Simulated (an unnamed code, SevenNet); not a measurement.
For cubic perovskite PbTiO3 (cubic high-temperature phase), the machine-learned potential SevenNet-0 (trained on PBE and PBE+U data) gives:

| Property | Result |
|---|---|
| lattice constant a | 3.972 Å |
| elastic constant C11 | 280 GPa |
| elastic constant C44 | 85.0 GPa |
| Voigt–Reuss–Hill shear modulus | 84.0 GPa |

Problem. What does r²SCAN (plane waves, PAW; the unnamed code) give for the same quantities?

Solution. 
- lattice constant a: 3.935 Å (shrinks by 0.9 %)
- elastic constant C11: 319 GPa (grows by 14 %)
- elastic constant C44: 109 GPa (grows by 28 %)
- Voigt–Reuss–Hill shear modulus: 103 GPa (grows by 23 %)

For comparison: lattice constant a 3.93 Å (measured, 0 K, cubic phase extrapolated to 0 K; as tabulated in Bilc et al. (2008), arXiv:0805.0753).

Changes are worked out from the printed values.

Unless a cell is named, each level is at its own relaxed cell (SevenNet-0 12.53, r²SCAN 12.19 Å³/atom).

Levels without +SOC leave out spin–orbit coupling, which shifts energies and cells of such heavy elements.

Caveats: the relaxation could not lower the start's symmetry, so the cell can be a saddle point above a distorted one (SevenNet-0, r²SCAN). The unnamed code's density-functional and Hartree–Fock values are scalar-relativistic unless marked +SOC, with PAW data made under PBE.
